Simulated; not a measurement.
Consider the formation energy of LaB6 (Pm-3m) from the elements. Reaction: La (P6₃/mmc) + 6 B (R-3m) → LaB6 (Pm-3m). Negative: the products are lower in energy. The value is per atom of the solid.

LaB6 (Pm-3m), 7 atoms in the cell, k-point mesh 8×8×8 on the run's own vectors.
```xyz
7
Lattice="4.1545 0.0000 0.0000 0.0000 4.1545 0.0000 0.0000 0.0000 4.1545" Properties=species:S:1:pos:R:3 pbc="T T T"
La     0.0000     0.0000     0.0000
B      3.3243     2.0772     2.0772
B      0.8302     2.0772     2.0772
B      2.0772     3.3243     2.0772
B      2.0772     0.8302     2.0772
B      2.0772     2.0772     3.3243
B      2.0772     2.0772     0.8302
```

La (P6₃/mmc), 4 atoms in the cell, k-point mesh 18×18×6 on the run's own vectors. Conventional cell: a = 3.7694 Å, b = 3.7694 Å, c = 12.1134 Å, α = 90.00°, β = 90.00°, γ = 120.00°.

B (R-3m), 12 atoms in the cell, k-point mesh 8×8×8 on the run's own vectors. Conventional cell: a = 4.8984 Å, b = 4.8984 Å, c = 12.5457 Å, α = 90.00°, β = 90.00°, γ = 120.00°.

Computed with an electronic-structure code (plane waves, PAW), its PAW set soft_1, cutoff 420 eV. The structures are at rest with PBE. Neutral cells; Fermi-Dirac smearing of at most 0.10 eV in the solids, energies taken to zero width. A dispersion term (D3(BJ), or D4 for r2SCAN) was computed beside these levels and is taken off wherever the name lacks it. No zero-point or thermal terms. No structure search was made; lower ones may exist. Spin-orbit coupling is left out.

Q: Predict the value from PBE.

A: -0.56 eV/atom, for La (P6₃/mmc) + 6 B (R-3m) → LaB6 (Pm-3m).

The program is a code for electronic structure.
